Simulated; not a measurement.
# Effect of strain tensor (xx, yy, zz, yz, xz, xy) = (−1.36, −0.12, −0.19, −1.16, −0.03, +0.36) % on non-magnetic P4/mmm SrVHO2

Consider SrVHO2 (space group P4/mmm, No. 123; a = 3.843 Å, c = 3.638 Å; the structure of the known oxyhydride SrVO2H, computed here without spin). Axes: x, y, z lie along a, b, c of the conventional cell.

Perturbation: the symmetric strain tensor [-0.0136 0.0036 -0.0003; 0.0036 -0.0012 -0.0115; -0.0003 -0.0115 -0.0019], atoms relaxed at fixed cell.

Calculations: PBEsol (PAW; 420 eV plane waves; no SOC). Settings: 12×12×13 k-points, 0.05 eV Fermi–Dirac smearing.

The volume per atom falls by 0.18 Å³ (10.75 Å³ → 10.57 Å³) and the space group goes from P4/mmm (No. 123) to P-1 (No. 2). The shortest interatomic distance decreases by 0.003 Å (1.819 Å → 1.816 Å) and the energy grows by 4.3 meV/atom. The band gap stays zero in this non-magnetic state and the stress (xx, yy, zz, yz, xz, xy; compression positive) comes out as (5.6, 2.5, 1.5, 1.8, 0.0, -0.8) GPa (rough).

Without a gap, meshes like the base's 12×12×13 leave anisotropic stresses uncertain by several tenths of a GPa, and small strain energies with them. Whether these cells are dynamically stable was not tested. A spin-polarised relaxation of the base on a coarser 6×6×6 mesh ended with a moment of about 0.5 μB on V, but continued on the 12×12×13 mesh it ended at the energy of the non-magnetic state. Antiferromagnetic order, which the real compound has, does not fit in this five-atom cell and was not tried; the real compound is an insulator, so the metal compared here is not its ground state. No Hubbard U is applied, and correlation can decide whether such a compound is a metal. The final runs are not spin-polarised.
